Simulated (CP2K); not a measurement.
# Short convergence ladders for a (110) slab of Sn (cut from a parent of space group no. 141; 4 atoms in the cell)

```
Sn
1.0
    4.43169     0.00000     0.00000
   -7.71560     2.97587     0.00000
    0.00000     0.00000    20.20222
Sn
4
Direct
  0.00000   0.62500   0.44883
  0.50000   0.12500   0.34650
  0.00000   0.12500   0.65350
  0.50000   0.62500   0.55117
```

Base method: PBE, GPW, TZVP-MOLOPT-SR-GTH basis, GTH-PBE potentials (GTH_POTENTIALS) run with CP2K.

Base settings: CUTOFF = 400 Ry; REL_CUTOFF = 40 Ry; SMEAR/METHOD = GAUSSIAN; SIGMA = 0.1 eV; KPOINTS/SCHEME = MONKHORST-PACK 9 5 1; XC_FUNCTIONAL = PBE; Sn/BASIS_SET = TZVP-MOLOPT-SR-GTH; Sn/POTENTIAL = GTH-PBE-q4; METHOD = GPW; EPS_DEFAULT = 1e-10.

**The vacuum**

The mesh stays at the base's, so the ladder's end is converged at best in this setting alone.

Only quantities that move along the ladder and can be compared are tabulated; forces are left out, as grid noise moves with the cell.

| vacuum between outermost atoms (Å) | free energy less the last step's (meV/atom) |
|---|---|
| 3.0 | -71.56 |
| 4.0 | -41.47 |
| 5.0 | -19.25 |
| 6.0 | -8.07 |
| 7.0 | -3.32 |
| 8.0 | -1.29 |
| 10.0 | -0.08 |
| 12.0 | 0.00 |
| 14.0 | 0.00 |
| 17.0 | 0.00 |
| 20.0 | 0.00 |
| 25.0 | 0.01 |
| 30.0 | 0.00 |

Smallest vacuum between outermost atoms (Å) that holds the free energy within 2 meV/atom of the last step, with all finer ones: 8.0; the step before is off by 3.3 meV/atom.

**The k-point mesh**

Moved along: GAMMA_CENTERED.

Only quantities that move along the ladder and can be compared are tabulated.

```csv
KPOINTS/SCHEME,free energy less the last step's (meV/atom),largest difference of a force vector from the last step's (eV/Å)
MONKHORST-PACK 4 2 1,-464.34,0.399
MONKHORST-PACK 4 3 1,-24.74,0.047
MONKHORST-PACK 5 3 1,32.71,0.066
MONKHORST-PACK 6 3 1,137.33,0.729
MONKHORST-PACK 7 4 1,26.22,0.063
MONKHORST-PACK 8 4 1,65.93,0.227
MONKHORST-PACK 9 5 1,-41.43,0.059
MONKHORST-PACK 11 6 1,11.08,0.114
MONKHORST-PACK 13 7 1,6.36,0.027
MONKHORST-PACK 15 8 1,-1.59,0.092
MONKHORST-PACK 20 11 1,-0.48,0.027
MONKHORST-PACK 28 15 1,-1.98,0.018
MONKHORST-PACK 38 21 1,0.00,0.000
```

Coarsest KPOINTS/SCHEME that holds the forces within 0.02 eV/Å: not settled: the last two steps still differ by 0.018 eV/Å, over half the tolerance, so the ladder does not show it.

Coarsest KPOINTS/SCHEME that holds the free energy within 5 meV/atom of the last step, with all finer ones: MONKHORST-PACK 15 8 1; the step before is off by 6.4 meV/atom.

On the base run: the starting cell has typed, rounded lattice constants, without a prior relaxation at this level. The slab is cut from that crystal, and its faces are unrelaxed. Its lattice was rescaled by up to half a per cent. Values carry the incompleteness of an atom-centred basis. Without a gap this mesh is coarse (it stands for a supercell whose shortest in-plane vector is 15 Å).

Left out of this page: 1 run of the series outside the window shown, repeating another row's setting, or not comparable.
